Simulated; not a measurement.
The parent structure is LaAlO3 (space group R-3c, No. 167; a = 5.367 Å, c = 13.108 Å (hexagonal axes)). Axes: x lies along a and z along c of the hexagonal cell.

Level of theory: r2SCAN (PAW; 500 eV plane waves; no SOC), earlier PAW set.

Strains are applied to the cell and any free atomic positions relax; under stress the whole cell relaxes.

One change was made to it. Results:

The band gap falls by 0.516 eV to 3.87 eV; the shortest interatomic distance falls by 0.037 Å, from 1.902 Å to 1.865 Å.

Question: Which change produced these results?
A) uniaxial stress, 5 GPa compression along z
B) tensor shear ε_xz = +2.54 %
C) isotropic strain −2.66 %

Answer: B, tensor shear ε_xz = +2.54 %. For comparison, the band gap in the other runs: uniaxial stress, 5 GPa compression along z gives 4.39 eV; isotropic strain −2.66 % gives 4.23 eV.

Beyond what the load breaks, stability against distortions was not tested.
